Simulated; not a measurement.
# A computed series for Ir: response to strain

Start from Ir in the fcc (Cu type) structure (space group Fm-3m, No. 225; a = 3.871 Å; relaxed with 0.1 eV smearing). Axes: x, y, z lie along the cube axes.

Strains are applied to the cell and any free atomic positions relax; under biaxial strain the out-of-plane vector relaxes too.

All numbers come from plane-wave PAW DFT at the PBE level (unnamed code 420 eV), no SOC, earlier PAW set.

Notes on the quantities. energy relative to the base: free energy F; pressure: mean of the normal stresses, compression positive.

```json
[
 {"change": "base", "space group": "Fm-3m (No. 225)", "energy relative to the base": "0 meV/atom", "volume per atom": "14.50 Å³", "pressure": "0.0 GPa"},
 {"change": "biaxial strain −1.51 %, plane normal [001], relaxed out of plane", "space group": "I4/mmm (No. 139)", "energy relative to the base": "+14 meV/atom", "volume per atom": "14.24 Å³", "pressure": "6.9 GPa"},
 {"change": "biaxial strain −1.43 %, plane normal [001], relaxed out of plane", "space group": "I4/mmm (No. 139)", "energy relative to the base": "+12 meV/atom", "volume per atom": "14.25 Å³", "pressure": "6.5 GPa"},
 {"change": "isotropic strain +0.55 %", "space group": "Fm-3m (No. 225)", "energy relative to the base": "+4.2 meV/atom", "volume per atom": "14.75 Å³", "pressure": "-5.5 GPa"},
 {"change": "uniaxial strain ε_xx = +0.33 %", "space group": "I4/mmm (No. 139)", "energy relative to the base": "+0.3 meV/atom", "volume per atom": "14.55 Å³", "pressure": "-1.1 GPa"},
 {"change": "tensor shear ε_yz = −0.94 %", "space group": "Immm (No. 71)", "energy relative to the base": "+4.1 meV/atom", "volume per atom": "14.50 Å³", "pressure": "0.2 GPa"}
]
```

No phonon test of stability was made. The final runs are not spin-polarised.
